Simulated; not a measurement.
Substrate model: alpha-Al2O3(0001), fully hydroxylated, (sqrt3 x sqrt3)R30 cell, 3 oxygen layers, lowest OH layer fixed; cell 8.3 x 8.3 Å at 120°; about 4 Å thick over the host's atoms, 18 atoms held. Calculation: PBE-D3(BJ) (plane waves to 420 eV, PAW). k mesh 1 x 1 x 1. The slab states were run without spin polarisation. No spin-orbit coupling. Slab thickness, cell and mesh are as stated and are not converged limits. No zero-point or entropy terms are included. Each state was relaxed from one prepared geometry.

One H2O a cell is brought to the surface left by an earlier step (SnMe4 exchanges a ligand with a surface O-H group and alkane forms), after CH4 has left. Relaxed result near the molecule:

```csv
atom,x (Å),y (Å),z (Å)
O(0),-6.404,5.427,6.163
O(1),-1.704,2.820,6.222
O(2),-4.108,6.978,6.208
O(3),-3.893,4.207,6.256
O(6),-1.588,5.435,6.157
O(7),-4.032,1.302,6.142
H(48),-6.284,5.070,7.053
H(50),-3.135,6.991,6.274
H(52),-5.870,0.281,7.004
H(53),-1.312,0.507,7.061
H(54),-1.485,4.964,6.995
H(55),-4.494,2.160,6.115
H(56),-7.130,2.873,6.991
Sn(a0),-3.743,4.132,8.269
C(a1),-5.479,5.141,9.111
H(a2),-6.412,4.575,8.990
H(a3),-5.277,5.209,10.188
H(a4),-5.592,6.150,8.700
C(a5),-2.040,5.205,9.099
H(a6),-2.212,5.194,10.184
H(a7),-1.084,4.706,8.899
H(a8),-2.011,6.239,8.743
C(a13),-3.693,2.121,9.076
H(a14),-2.766,1.993,9.651
H(a15),-4.566,1.959,9.723
H(a16),-3.716,1.397,8.255
O(b0),-3.775,3.747,11.995
H(b1),-3.176,3.539,12.728
H(b2),-3.703,2.980,11.402
```

Question: What is the adsorption energy against the free H2O and the slab before, and how much of it is dispersion?

Answer: -0.16 eV (negative: bound); the D3 term gives -0.08 eV of it. Its closest contacts to the rest of the cell: H(b2)...H(a15) 2.15 Å, H(b2)...H(a14) 2.22 Å, H(b2)...C(a13) 2.48 Å.

Here SnMe4 is tetramethyltin.
